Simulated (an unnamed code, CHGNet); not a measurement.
# Corundum In₂O₃ (high-pressure phase): properties by level of theory

```json
[
 {"level (code)": "CHGNet 0.3.0", "equilibrium lattice constant a (Å)": "5.569", "lattice parameter c (Å)": "14.814"},
 {"level (code)": "LDA (unnamed code)", "equilibrium lattice constant a (Å)": "5.461", "lattice parameter c (Å)": "14.370"},
 {"level (code)": "PBE-D3(BJ) (unnamed code)", "equilibrium lattice constant a (Å)": "5.550", "lattice parameter c (Å)": "14.625"},
 {"level (code)": "r²SCAN (unnamed code)", "equilibrium lattice constant a (Å)": "5.509", "lattice parameter c (Å)": "14.564"}
]
```

The unnamed code's density-functional and Hartree–Fock values are scalar-relativistic unless marked +SOC, with PAW data made under PBE.

The unnamed code is a program for electronic structure.
